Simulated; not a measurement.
## A computed series for Cs2AgBiBr6: response to strain

The reference is Cs$_{2}$AgBiBr$_{6}$ (space group Fm-3m, No. 225; a = 11.479 Å). Axes: x, y, z lie along the cube axes.

Strains are applied to the cell and any free atomic positions relax; under biaxial strain the out-of-plane vector relaxes too.

Level of theory: PBE/PAW, no spin-orbit coupling.

Notes on the quantities. energy relative to the base: free energy F.

| biaxial strain, plane normal [111], relaxed out of plane (%) | energy relative to the base (meV/atom) |
|---|---|
| -2.5 | 4.3 |
| -1.88 | ? |
| -1.25 | 1.0 |
| -0.63 | 0.3 |
| 0 | 0.0 |

Question: Fit ΔE = Aε² + Bε³ (ε in %) to the rows shown and predict the withheld row.

Answer: Least squares on the printed values gives A = 0.616 and B = -0.029 meV/atom (largest residual 0.0 meV/atom); this predicts 2.4 meV/atom, and the run gives 2.4 meV/atom, in agreement.

No phonon test of stability was made.
